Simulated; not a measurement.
Consider a (0001) superlattice of 17 layers of GaP and 3 of GaAs (both in the wurtzite type), in-plane lattice that of GaP; the cell holds Ga20P17As3 (GaP and GaAs held in this type, which need not be the stable form).

Levels used, each named beside its values: PBE (plane waves to 420 eV, PAW); HSE06 (plane waves to 420 eV, PAW). Geometries and values that name no level are of the first. Scalar-relativistic, without spin–orbit coupling; PBE gaps are too small against experiment. Its k-point mesh 9×9×1, Fermi–Dirac width 0.01 eV. HSE06 ran on meshes of its own (6×6×1); its edges and gaps are taken over the mesh and over extra points off it, mostly where PBE has its edges.

Q: Predict its period and gap.

A: The period comes out as 64.53 Å and the in-plane lattice vector comes out as 3.882 Å. The strain of bulk GaAs held on this lattice, in plane and along the normal is -4.15 %, then +1.58 % and the PBE gap of the superlattice over the mesh and listed points off it is 0.76 eV. The HSE06 gap of the superlattice over the mesh and listed points off it comes out as 1.50 eV.
